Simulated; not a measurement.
The reference is GaN in the zinc blende structure (space group F-43m, No. 216; a = 4.498 Å).

Structures relaxed with r2SCAN/PAW, without spin-orbit coupling.

Base:

Simulated powder pattern, Co Kα, λ = 1.79026 Å (kinematic, ideal powder, no thermal factors, no anomalous dispersion; the 8 strongest lines at most, above 2 %, up to 2θ = 90°):

```
2θ (°)  I/Imax (%)    hkl
------  ----------  -----
40.33          100  (111)
46.91           32  (200)
68.51           41  (220)
82.61           38  (311)
87.16          8.3  (222)
```

The change: a fraction x = 0.75 of the Ga sites is given to Al, ordered in a cell of 8 atoms (starting symmetry P-4m2) and fully relaxed.

Starting cell:

```yaml
crystal:
  lattice:
    - [0.00000, -2.20126, -2.20126]
    - [0.00000, -2.20126, 2.20126]
    - [-8.80503, 0.00000, 0.00000]
  atoms:
    - { symbol: N, position: [0.50000, 0.00000, 0.62500] }
    - { symbol: N, position: [0.00000, 0.50000, 0.37500] }
    - { symbol: N, position: [0.50000, 0.00000, 0.12500] }
    - { symbol: N, position: [0.00000, 0.50000, 0.87500] }
    - { symbol: Ga, position: [0.00000, 0.00000, 0.00000] }
    - { symbol: Al, position: [0.50000, 0.50000, 0.75000] }
    - { symbol: Al, position: [0.00000, 0.00000, 0.50000] }
    - { symbol: Al, position: [0.50000, 0.50000, 0.25000] }
```

### Question
Predict the new powder pattern.

### Answer

Simulated powder pattern, Co Kα, λ = 1.79026 Å (kinematic, ideal powder, no thermal factors, no anomalous dispersion; the 8 strongest lines at most, above 2 %, up to 2θ = 90°):

```
2θ (°)  I/Imax (%)    hkl
------  ----------  -----
11.69           32  (001)
35.50           13  (101)
41.25          100  (102)
47.96           13  (110)
70.16           15  (200)
70.26           30  (114)
84.77           24  (212)
84.96           12  (106)
```

The indices refer to each structure's own conventional cell; one index is shown for lines that coincide. The space group is now P-4m2 (No. 115).

These are small ordered cells, not random alloys; other orderings at the same x differ. No phonon test of stability was made. This is not the structure that GaN has at room temperature and ambient pressure.
